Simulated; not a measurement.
## GaSb: alloy series

Start from GaSb in the zinc blende structure (space group F-43m, No. 216).

```
GaSb
1.0
    0.00000     3.06622     3.06622
    3.06622     0.00000     3.06622
    3.06622     3.06622     0.00000
Sb Ga
1 1
Direct
  0.75000   0.75000   0.75000
  0.00000   0.00000   0.00000
```

The other end (x = 1) is GaB in the zinc blende structure (space group F-43m, No. 216; a hypothetical phase, not in the database extracts checked): 14.77 Å³/atom, gap zero; this end may not be an ambient phase.

B replaces a fraction x of Sb; each row is one arrangement (x, atoms in the cell, starting space group or random), fully relaxed.

All numbers come from r2SCAN (plane waves to 500 eV, PAW, no spin-orbit coupling).

Notes on the quantities. mixing energy: to 0.01 eV only: unlike meshes or grids; against an end that may be hypothetical; deviation of the volume from the linear: Vegard-type) interpolation.

| case | mixing energy | deviation of the volume from the linear | shortest interatomic distance |
|---|---|---|---|
| base | – | – | 265.5 pm |
| x(B) = 0.25, 8 atoms, P-43m | 0.00 eV/atom | -3.8 % | 207.9 pm |
| x(B) = 0.5, 8 atoms, I-42d | -0.01 eV/atom | -6.5 % | 209.1 pm |
| x(B) = 0.75, 8 atoms, Cm | -0.08 eV/atom | -9.1 % | 204.5 pm |
| x(B) = 0.75, 8 atoms, Pmm2 | -0.08 eV/atom | -10.9 % | 208.9 pm |

Each cell is one ordered arrangement of few atoms, which overstates ordering effects compared with a random alloy. Spin-orbit coupling, missing from the scalar runs, can matter with Sb. Stability against distortions was not tested. All final runs are without spin polarisation. Under x(B) = 0.75, 8 atoms, Pmm2 the cell changed shape so far that it is another structure.

The program is a code for electronic structure.
